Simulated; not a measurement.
Subject: the formation energy of InSb (wurtzite, P6₃mc) from the elements. Reaction: Sb (R-3m) + In (I4/mmm) → InSb (wurtzite). Negative: the products are lower in energy. The value is per atom of the solid.

InSb (wurtzite, P6₃mc), 4 atoms in the cell; this is a structure built by hand that this text hasn't matched to a measured one, k-point mesh 12×12×6 on the run's own vectors.
```yaml
crystal:
  lattice:
    - [4.61412, 0.00000, 0.00000]
    - [-2.30706, 3.99595, 0.00000]
    - [0.00000, 0.00000, 7.60404]
  atoms:
    - { symbol: In, position: [0.66667, 0.33333, 0.99944] }
    - { symbol: In, position: [0.33333, 0.66667, 0.49944] }
    - { symbol: Sb, position: [0.66667, 0.33333, 0.62576] }
    - { symbol: Sb, position: [0.33333, 0.66667, 0.12576] }
```

Sb (R-3m), 2 atoms in the cell, k-point mesh 10×10×10 on the run's own vectors. Conventional cell: a = b = 4.324 Å, c = 11.050 Å, α = β = 90.00°, γ = 120.00°.

In (I4/mmm), 1 atom in the cell, k-point mesh 24×24×24 on the run's own vectors. Conventional cell: a = b = 3.3743 Å, c = 4.5822 Å, α = β = γ = 90.00°.

Computed with an electronic-structure code (plane waves, PAW), the program's default PAW set, cutoff 500 eV. The structures are at rest with PBE+D3(BJ); other levels are single points on them. Neutral cells; Fermi-Dirac smearing of at most 0.10 eV in the solids, energies taken to zero width. The lattices are those relaxed with PBE+D3(BJ), so at other levels the solids can be strained. A dispersion term (D3(BJ), or D4 for r2SCAN) was computed beside these levels and is taken off wherever the name lacks it. Nuclei at rest; no vibrational terms. The runs are scalar-relativistic, without spin-orbit coupling.

### Question
Give the value at the level r2SCAN.

### Answer
-0.24 eV/atom, for Sb (R-3m) + In (I4/mmm) → InSb (wurtzite).

The program is an electronic-structure code.
